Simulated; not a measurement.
Start of a relaxation of cubic SrHfO3 (1 1 0) on zinc-blende GaAs (1 1 0), 2 anions of the cut taken off so that formal charges cancel (film strained to the substrate, started from cuts of the bulks and a machine-learned relaxation; slabs As8Ga8 and Sr3Hf3O9, which can lie off the formulas), prepared with a machine-learned potential:

```yaml
crystal:
  lattice:
    - [4.06279, 0.00000, -0.01966]
    - [4.06279, 5.74566, -0.03449]
    - [-1.14635, -1.50458, 26.35526]
  atoms:
    - { symbol: As, position: [0.46797, 0.28473, 0.02505] }
    - { symbol: As, position: [0.46971, 0.80920, 0.11353] }
    - { symbol: As, position: [0.48686, 0.30985, 0.18550] }
    - { symbol: As, position: [0.49271, 0.82436, 0.26539] }
    - { symbol: As, position: [0.49337, 0.34397, 0.34126] }
    - { symbol: As, position: [0.49162, 0.87487, 0.41997] }
    - { symbol: As, position: [0.49400, 0.41512, 0.49638] }
    - { symbol: As, position: [0.54026, 0.92245, 0.58088] }
    - { symbol: Ga, position: [0.71661, 0.06003, 0.10464] }
    - { symbol: Ga, position: [0.74732, 0.51224, 0.04547] }
    - { symbol: Ga, position: [0.73536, 0.07914, 0.26241] }
    - { symbol: Ga, position: [0.73729, 0.55921, 0.18849] }
    - { symbol: Ga, position: [0.73315, 0.13072, 0.42097] }
    - { symbol: Ga, position: [0.73842, 0.59871, 0.34354] }
    - { symbol: Ga, position: [0.78078, 0.19156, 0.57397] }
    - { symbol: Ga, position: [0.73015, 0.67844, 0.50121] }
    - { symbol: Sr, position: [0.04066, 0.60096, 0.67896] }
    - { symbol: Hf, position: [0.03315, 0.12056, 0.69062] }
    - { symbol: O, position: [0.73226, 0.36468, 0.63703] }
    - { symbol: O, position: [0.52581, 0.12720, 0.69749] }
    - { symbol: Sr, position: [0.50307, 0.18598, 0.79892] }
    - { symbol: Hf, position: [0.52526, 0.66051, 0.79514] }
    - { symbol: O, position: [0.83639, 0.33753, 0.75248] }
    - { symbol: O, position: [0.35504, 0.80097, 0.72043] }
    - { symbol: O, position: [0.02195, 0.66245, 0.79097] }
    - { symbol: Sr, position: [0.06644, 0.66106, 0.91918] }
    - { symbol: Hf, position: [0.06950, 0.15273, 0.90271] }
    - { symbol: O, position: [0.21804, 0.98196, 0.83435] }
    - { symbol: O, position: [0.72963, 0.47757, 0.85983] }
    - { symbol: O, position: [0.51276, 0.20894, 0.90188] }
    - { symbol: O, position: [0.35647, 0.87770, 0.94103] }
```

Computed with PBE (plane waves to 420 eV, PAW). No spin–orbit coupling; the runs are not spin-polarised. Its k-point mesh 7×4×1, Fermi–Dirac width 0.05 eV.

Held fixed: cell quantities a, b, gamma; free forces relaxed under 0.04 eV/Å.

### Question
What does it relax into, and how much energy is released?

### Answer
The energy falls by 1.444 eV, and the end has space group P1.

```yaml
crystal:
  lattice:
    - [4.06199, 0.00063, -0.08279]
    - [4.06381, 5.74485, 0.04614]
    - [-1.55951, -0.84704, 25.61010]
  atoms:
    - { symbol: As, position: [0.35571, 0.37801, 0.01716] }
    - { symbol: As, position: [0.36771, 0.90912, 0.10090] }
    - { symbol: As, position: [0.40762, 0.41037, 0.17938] }
    - { symbol: As, position: [0.44539, 0.91377, 0.25917] }
    - { symbol: As, position: [0.48292, 0.41721, 0.33831] }
    - { symbol: As, position: [0.52109, 0.92032, 0.41801] }
    - { symbol: As, position: [0.55385, 0.42815, 0.49649] }
    - { symbol: As, position: [0.61634, 0.90927, 0.58034] }
    - { symbol: Ga, position: [0.61846, 0.15785, 0.09958] }
    - { symbol: Ga, position: [0.60415, 0.63756, 0.02519] }
    - { symbol: Ga, position: [0.69520, 0.16371, 0.25872] }
    - { symbol: Ga, position: [0.65791, 0.66029, 0.17978] }
    - { symbol: Ga, position: [0.77093, 0.17021, 0.41750] }
    - { symbol: Ga, position: [0.73299, 0.66723, 0.33849] }
    - { symbol: Ga, position: [0.85988, 0.16134, 0.57130] }
    - { symbol: Ga, position: [0.80382, 0.67902, 0.49825] }
    - { symbol: Sr, position: [0.02607, 0.55011, 0.67354] }
    - { symbol: Hf, position: [0.01191, 0.07639, 0.69607] }
    - { symbol: O, position: [0.73310, 0.32531, 0.63974] }
    - { symbol: O, position: [0.50734, 0.08505, 0.70416] }
    - { symbol: Sr, position: [0.53624, 0.10925, 0.80696] }
    - { symbol: Hf, position: [0.54715, 0.59330, 0.79853] }
    - { symbol: O, position: [0.85222, 0.26960, 0.76117] }
    - { symbol: O, position: [0.36347, 0.73820, 0.72308] }
    - { symbol: O, position: [0.04565, 0.59704, 0.80277] }
    - { symbol: Sr, position: [0.07446, 0.62140, 0.90981] }
    - { symbol: Hf, position: [0.11183, 0.08910, 0.91440] }
    - { symbol: O, position: [0.27518, 0.89116, 0.84675] }
    - { symbol: O, position: [0.77757, 0.39862, 0.87023] }
    - { symbol: O, position: [0.61365, 0.08159, 0.90421] }
    - { symbol: O, position: [0.41225, 0.80586, 0.95971] }
```
